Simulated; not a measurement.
## MgO2H2 (P-3m1, No. 164)

Level of theory: HSE06 (PAW).

Run with plane-wave cutoff 500 eV, 12×12×6 k mesh (along the axes of the cell as run), gaussian smearing 0.02 eV, scalar-relativistic PAW data made under PBE.

Cell (relaxed with r²SCAN):

```cif
data_H2MgO2
_chemical_formula_sum 'Mg1 H2 O2'
_space_group_name_H-M_alt 'P 1'
_space_group_IT_number 1
_cell_length_a 3.14442
_cell_length_b 3.14442
_cell_length_c 4.67731
_cell_angle_alpha 90.000
_cell_angle_beta 90.000
_cell_angle_gamma 120.000
loop_
_space_group_symop_operation_xyz
  'x, y, z'
loop_
_atom_site_label
_atom_site_type_symbol
_atom_site_fract_x
_atom_site_fract_y
_atom_site_fract_z
_atom_site_occupancy
Mg1 Mg 0.00000 0.00000 0.00000 1
H1 H 0.66667 0.33333 0.57308 1
H2 H 0.33333 0.66667 0.42692 1
O1 O 0.66667 0.33333 0.77832 1
O2 O 0.33333 0.66667 0.22168 1
```

For MgO2H2 (P-3m1, No. 164), the band gap is 6.33 eV (on the SCF k mesh).

Note: cell and atoms aren't relaxed at this level (largest force component 0.18 eV/Å).

Computing time: very roughly 7 core-minutes.
